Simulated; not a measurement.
A structure of In-slab on WS2 (a run towards one local minimum of the spacing) (WS2 trigonal-prismatic (1H); with S of the lower layer towards In of the upper; layers strained to one cell) off equilibrium:

```xyz
7
Lattice="3.1594 0.0000 0.0000 -1.5797 2.7361 0.0000 0.0000 0.0000 32.1810" Properties=species:S:1:pos:R:3 pbc="T T T"
S      1.5797     0.9120     9.0000
W      0.0000     1.8241    10.5700
S      1.5797     0.9120    12.1400
In     0.0000     0.0000    15.0400
In     0.0000     1.8241    17.7536
In     1.5797     0.9120    20.4671
In     0.0000     0.0000    23.1806
```

All values below come from PBE (plane waves to 420 eV, PAW). Scalar-relativistic, without spin–orbit coupling. Its k-point mesh 15×15×1, Fermi–Dirac width 0.05 eV. A dipole correction is on.

Q: What forces act on the atoms (eV/Å, in the order given)?

A: 
```csv
atom,Fx,Fy,Fz
S1,0.000,0.000,-0.280
W2,0.000,0.000,-0.167
S3,0.000,0.000,0.173
In4,0.000,0.000,-0.083
In5,0.000,0.000,0.190
In6,0.000,0.000,-0.121
In7,0.000,0.000,0.288
```
